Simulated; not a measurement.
N on several surfaces, at the site that PBE finds strongest, against ½ N2(g): adsorption energy (eV) by functional, in the program (plane waves, PAW). All structures are PBE's; the other columns are single points with references at the same level. No spin-orbit coupling, Hubbard U or dispersion. The rows are a random draw from the class, without slabs that broke up and higher cuts of a face. Each site is named by where N was started, and N can slide off a bridge as it relaxes: on WC it ended on a threefold site.

Host crystal: hexagonal WC, a metal or without a clear band gap (PBE).

```
system                                                                       PBE (eV)  r2SCAN (eV)
---------------------------------------------------------------------------  --------  -----------
fcc Ag (111), hollow Ag-Ag-Ag over Ag at depth 4.7 Å, 30 Å² an adsorbate         3.03         3.01
bcc Ta (110), bridge Ta-Ta, 31 Å² an adsorbate                                  -2.52        -3.08
fcc Au (111), hollow Au-Au-Au over Au at depth 4.8 Å, 30 Å² an adsorbate         2.55            ?
bcc Mo (110), hollow Mo-Mo-Mo, 28 Å² an adsorbate                               -1.79        -2.04
hcp Ru (0001), bridge Ru-Ru, 26 Å² an adsorbate                                 -0.92        -1.11
hexagonal WC (0001) (cut with W on top), bridge W-W, 30 Å² an adsorbate         -1.94        -2.12
fcc Cu (100), hollow Cu-Cu-Cu-Cu over Cu at depth 1.8 Å, 26 Å² an adsorbate      0.44         0.14
bcc W (110), hollow W-W-W, 29 Å² an adsorbate                                   -1.91        -2.19
```

Task: Fit a straight line y = a·x + b by least squares to the 7 complete rows (x: PBE (eV); y: r2SCAN (eV)).

Result: the means are x̄ = -0.8014 and ȳ = -1.0557; Σ(x − x̄)² = 22.691 and Σ(x − x̄)(y − ȳ) = 23.989, so a = 1.057 and b = ȳ − a·x̄ = -0.208. The largest residual is 0.207.

Task: What does the line predict for the withheld row, fcc Au (111), hollow Au-Au-Au over Au at depth 4.8 Å, 30 Å² an adsorbate, and what did the calculation give?

Result: the line gives 2.49; the calculation gave 2.54, a miss of 0.05, of the size of the fitted rows' scatter and rounding.

The program is an electronic-structure code.
